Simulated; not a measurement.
CsCl-type RbAu was calculated with HSE06 (plane waves, PAW).

Run with plane-wave cutoff 500 eV, 6×6×6 k mesh, gaussian smearing 0.02 eV, scalar-relativistic PAW data made under PBE.

Cell (relaxed at this level):

```
CELL_PARAMETERS angstrom
      4.19902     0.00000     0.00000
      0.00000     4.19902     0.00000
      0.00000     0.00000     4.19902
ATOMIC_POSITIONS crystal
  Rb 0.50000 0.50000 0.50000
  Au 0.00000 0.00000 0.00000
```

Task: Predict the band gap.

Result: 
- band gap: 0.52 eV (on the SCF k mesh)

Measured, for comparison: band gap 2.5 eV (room temperature, no zero-point or thermal correction; as tabulated in Setten et al. (2017), arXiv:1709.07349).

Note: the volume lies 8 % above that of the published cell.

Spin–orbit coupling is not included; with these elements it can move the gap by several tenths of an eV or more.

Computed values are for the static lattice.

The program is a quantum-chemistry and plane-wave code.
